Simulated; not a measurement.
**Hypothetical rock salt BeS: pressure series**

Base system: BeS in the rock salt structure (space group Fm-3m, No. 225; a = 4.5900 Å; a hypothetical phase, not in the database extracts checked).

Cell and atoms are relaxed at each pressure.

Levels (PAW): PBEsol (420 eV, no spin-orbit coupling); HSE06 (420 eV, no spin-orbit coupling).

Band gaps by level, all at the geometries relaxed with PBEsol:

| case | PBEsol | HSE06 |
|---|---|---|
| base | 0.95 eV | 1.75 eV |
| pressure −2 GPa | 0.94 eV | ? |
| pressure 0.3 GPa | 0.95 eV | 1.76 eV |
| pressure 0.7 GPa | 0.95 eV | 1.76 eV |
| pressure 1.5 GPa | 0.95 eV | 1.76 eV |
| pressure 3 GPa | 0.96 eV | 1.77 eV |
| pressure 5 GPa | 0.96 eV | 1.77 eV |
| pressure 10 GPa | 0.97 eV | ? |

### Question
Some entries are withheld; estimate them.

### Answer

- pressure −2 GPa, HSE06: 1.74 eV
- pressure 10 GPa, HSE06: 1.78 eV

Single points use the geometry relaxed with PBEsol. The hybrid gap comes from the SCF mesh plus the semilocal run's edge points and a few special points and is an upper bound. Load acts through the strain it causes; cell and atoms are relaxed under it. No phonon test of stability was made. No other phases were tried under pressure.
